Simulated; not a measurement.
Base system: CaMg2Bi2 (space group P-3m1, No. 164; a = 4.735 Å, c = 7.598 Å).

Levels (PAW): PBEsol (420 eV, scalar-relativistic without spin-orbit coupling); HSE06 (420 eV, no SOC).

Its gap is 0.52 eV with PBEsol and 1.11 eV with HSE06.

One thing is altered: Be takes the place of Mg on all its sites, then cell and atoms are relaxed.

With PBEsol the gap becomes 0.09 eV.

Problem. If the HSE06 correction stayed the same, what would the HSE06 gap be, and what does the HSE06 run give?

Solution. A rigid correction of +0.59 eV gives 0.68 eV. The HSE06 run gives 0.58 eV, so the correction itself changes by -0.10 eV.

Single points use the geometry relaxed with PBEsol. HSE06 gaps are upper bounds (no full band path). With Bi present, leaving out spin-orbit coupling can change the band edges. No phonon test of stability was made. As relaxed here, CaBe2Bi2 is a hypothetical phase, not in the database extracts checked.
